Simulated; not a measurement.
# Phonon-limited transport in ScPd3 (Pm-3m)

Consider the following.

```
Pd3Sc
1.0
    3.94173     0.00000     0.00000
    0.00000     3.94173     0.00000
    0.00000     0.00000     3.94173
Sc Pd
1 3
Direct
  0.00000   0.00000   0.00000
  0.50000   0.50000   0.00000
  0.00000   0.50000   0.50000
  0.50000   0.00000   0.50000
```

Calculation: PBEsol, DFPT electron-phonon coupling, linearised Boltzmann equation (plane waves, PAW, scalar-relativistic). Cell: relaxed with this functional, without spin-orbit coupling.

- resistivity at 300 K: 11.5 μΩ·cm
- electron mean free path at 300 K (weighted by the current that each state carries): 14.8 nm
- electron-phonon coupling λ: 0.24
- transport coupling λ_tr: 0.26
- logarithmic mean phonon energy: 14.0 meV
- density of states at the Fermi level: 1.34 states/(eV·spin·cell)
- Drude plasma energy: 4.9 eV
- Hall coefficient at 300 K: 5.6 ×10⁻¹¹ m³/C

A metal at this level (no band gap). Only scattering by harmonic phonons is included (no impurities, grain boundaries, electron-electron scattering or thermal expansion). Spin-orbit coupling is left out. The run warned that the eigensolver left some states short of its tolerance. Halving the electron mesh (20x20x20) moves the resistivity by up to 1 % at 300 K, the mean free path by up to 5 %, the coupling by up to 5 %. Smearing 0.20 eV; phonons on a 4x4x4 q mesh, which this run doesn't test and which matters most at low temperature.

Formula and space group known from diffraction (Crystallography Open Database), not checked to be the room-temperature form: ScPd3 (Pm-3m).
